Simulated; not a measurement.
Take Au in the fcc (Cu type) structure (space group Fm-3m, No. 225; a = 4.048 Å; relaxed with 0.1 eV smearing) as the base. Axes: x, y, z lie along the cube axes.

Computed with LDA (PAW; 420 eV plane waves; without spin-orbit coupling).

Strains are applied to the cell and any free atomic positions relax.

One change was made to it. Results:

The energy increases by 7.3 meV/atom; the shortest interatomic distance decreases by 0.0355 Å to 2.827 Å.

### Question
Which of these changes matches the shifts?
(A) uniaxial strain ε_zz = −2.50 %
(B) uniaxial strain ε_zz = −3.00 %
(C) uniaxial strain ε_zz = +0.50 %

### Answer
A, uniaxial strain ε_zz = −2.50 %. For comparison, the energy relative to the base in the other runs: uniaxial strain ε_zz = +0.50 % gives +0.3 meV/atom; uniaxial strain ε_zz = −3.00 % gives +11 meV/atom.

Stability against distortions was not tested.
